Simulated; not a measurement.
Consider BaTiO₃ in the cubic perovskite structure (space group Pm-3m, No. 221; a = 4.019 Å). Axes: x, y, z lie along the cube axes.

Calculations: DFT with PBE, PAW potentials and a 420 eV plane-wave cutoff, no SOC.

Strains are applied to the cell and any free atomic positions relax; under biaxial strain the out-of-plane vector relaxes too.

One change was made to it. Results:

```tsv
quantity	base	after
band gap	1.78 eV	1.79 eV
smallest direct gap	1.90 eV	1.87 eV
energy relative to the base (free energy F)	0 meV/atom	+3.0 meV/atom
```

**Question.** Which of these changes matches the shifts?
A) biaxial strain −2.00 %, plane normal [111], relaxed out of plane
B) biaxial strain −2.50 %, plane normal [111], relaxed out of plane
C) biaxial strain −1.00 %, plane normal [111], relaxed out of plane

**Answer.** C, biaxial strain −1.00 %, plane normal [111], relaxed out of plane. For comparison, the energy relative to the base in the other runs: biaxial strain −2.00 %, plane normal [111], relaxed out of plane gives +12 meV/atom; biaxial strain −2.50 %, plane normal [111], relaxed out of plane gives +19 meV/atom.

Whether these cells are dynamically stable was not tested. All final runs are without spin polarisation. Many cubic perovskites are stable only at high temperature; tilts and polar distortions were not tested. This is not the structure that BaTiO3 has at room temperature and ambient pressure.
